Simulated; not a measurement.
A periodic cell of GaN (wurtzite) whose third vector is tilted, so that it holds one planar fault; atoms relaxed along the normal.

```xyz
40
Lattice="5.5743 0.0000 0.0000 0.0000 5.2433 0.0000 0.0000 2.9130 16.0915" Properties=species:S:1:pos:R:3 pbc="T T T"
Ga     0.0000     0.0021    15.0243
N      1.8581     0.6487    15.0627
Ga     1.8581     2.6238    15.0243
N      0.0000     3.2704    15.0627
Ga     2.7871     0.0021     1.0589
N      4.6452     0.6487     1.0432
Ga     4.6452     2.6238     1.0589
N      2.7871     3.2704     1.0432
Ga     0.0000     0.0021     2.5561
N      1.8581     0.6487     2.5964
Ga     1.8581     2.6238     2.5561
N      0.0000     3.2704     2.5964
Ga     2.7871     0.0021     4.1481
N      4.6452     0.6487     4.1342
Ga     4.6452     2.6238     4.1481
N      2.7871     3.2704     4.1342
Ga     0.0000     0.0021     5.6975
N      1.8581     0.6487     5.7074
Ga     1.8581     2.6238     5.6975
N      0.0000     3.2704     5.7074
Ga     2.7871     0.0021     7.2684
N      4.6452     0.6487     7.2603
Ga     4.6452     2.6238     7.2684
N      2.7871     3.2704     7.2603
Ga     0.0000     0.0021     8.8223
N      1.8581     0.6487     8.8305
Ga     1.8581     2.6238     8.8223
N      0.0000     3.2704     8.8305
Ga     2.7871     0.0021    10.3961
N      4.6452     0.6487    10.3805
Ga     4.6452     2.6238    10.3961
N      2.7871     3.2704    10.3805
Ga     0.0000     0.0021    11.9390
N      1.8581     0.6487    11.9603
Ga     1.8581     2.6238    11.9390
N      0.0000     3.2704    11.9603
Ga     2.7871     0.0021    13.5454
N      4.6452     0.6487    13.4839
Ga     4.6452     2.6238    13.5454
N      2.7871     3.2704    13.4839
```

k-points: Γ-centred 5×5×2 mesh; occupations: Fermi-Dirac, 0.050 eV; spin polarisation not allowed. Scalar-relativistic, no spin-orbit coupling.

**Question.** By how much is the crystal slipped, and what fault energy does PBE run with an electronic-structure code give against the unslipped cell?

**Answer.** On the prismatic {11-20} plane the upper crystal moved by 10/18 of <0001>, a shift of (0.00, 2.91) Å; the fault energy is 5380 mJ/m² at the held height of the stack.
